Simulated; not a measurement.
# Step by step: reaction energy

Consider the reaction energy. Reaction: HgF4 (P4/mmm) → HgF2 (gas) + F2 (gas). Negative: the products are lower in energy.

HgF4 (P4/mmm), 5 atoms in the cell; this is a structure built by hand that this text hasn't matched to a measured one. Conventional cell: a = 5.7486 Å, b = 5.7486 Å, c = 4.9815 Å, α = 90.00°, β = 90.00°, γ = 90.00°.

Method: PAW, neutral cells at 0 K with nuclei at rest, on structures from PBE+D3(BJ). The program runs with its default PAW set. The runs are scalar-relativistic, without spin-orbit coupling.

Total energies of the cells in eV, at zero smearing width. They compare only within one column; the weights balance every element.

| cell | atoms | weight | PBE+D3(BJ) |
|---|---|---|---|
| HgF4 (P4/mmm) | 5 | −1 | -17040.38237 |
| HgF2 (gas) | 3 | +1 | -15428.18366 |
| F2 (gas) | 2 | +1 | -1611.19155 |

PBE+D3(BJ): − (-17040.38237) + (-15428.18366) + (-1611.19155) = 1.007 eV.

What follows from the PBE+D3(BJ) value: Per mole of the reaction as written, 1.007 eV × 96.485 = 97.2 kJ.
